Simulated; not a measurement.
A structure of Co-slab on hBN (a run towards one local minimum of the spacing) (facing Co atop B, held by symmetry; layers strained to one cell; started ferromagnetic) off equilibrium:

```xyz
6
Lattice="2.5088 0.0000 0.0000 -1.2544 2.1727 0.0000 0.0000 0.0000 27.0850" Properties=species:S:1:pos:R:3 pbc="T T T"
B      0.0000     1.4485     9.5000
N      1.2544     0.7242     9.5000
Co     0.0000     1.4485    11.6000
Co     1.2544     0.7242    13.5950
Co     0.0000     1.4485    15.5900
Co     1.2544     0.7242    17.5850
```
Starting moments (μB, in the order of the record's atoms B N Co Co Co Co): 0.0 0.0 1.7 1.7 1.7 1.7.

Calculation: PBE+D3(BJ) (plane waves to 420 eV, PAW). Spin–orbit coupling is left out. Its k-point mesh 21×21×1, Fermi–Dirac width 0.05 eV. A dipole correction is on.

Task: What forces act on the atoms (eV/Å, in the order given)?

Result: 
```
atom     Fx     Fy      Fz
----  -----  -----  ------
B1    0.000  0.000  -0.064
N2    0.000  0.000  -1.024
Co3   0.000  0.000   1.558
Co4   0.000  0.000  -0.571
Co5   0.000  0.000   0.471
Co6   0.000  0.000  -0.369
```
